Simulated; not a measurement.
**Sn: response to strain**

Start from Sn in the diamond structure (space group Fd-3m, No. 227; relaxed with 0.1 eV smearing).

```
Sn
1.0
    0.00000     3.32808     3.32808
    3.32808     0.00000     3.32808
    3.32808     3.32808     0.00000
Sn
2
Direct
  0.00000   0.00000   0.00000
  0.25000   0.25000   0.25000
```

Cartesian axes are those of the cell as printed.

Strains are applied to the cell and any free atomic positions relax; under biaxial strain the out-of-plane vector relaxes too.

The values are results of PBE, no spin-orbit coupling, not measurements.

Candidates:
(a) biaxial strain −1.00 %, plane normal [001], relaxed out of plane
(b) biaxial strain −1.50 %, plane normal [001], relaxed out of plane
(c) biaxial strain −0.50 %, plane normal [001], relaxed out of plane

Notes on the quantities. energy relative to the base: free energy F.

**Question.** Order them by energy relative to the base, highest first.

**Answer.** (b) biaxial strain −1.50 %, plane normal [001], relaxed out of plane (+3.0 meV/atom), (a) biaxial strain −1.00 %, plane normal [001], relaxed out of plane (+1.3 meV/atom), (c) biaxial strain −0.50 %, plane normal [001], relaxed out of plane (+0.3 meV/atom)

No phonon test of stability was made.
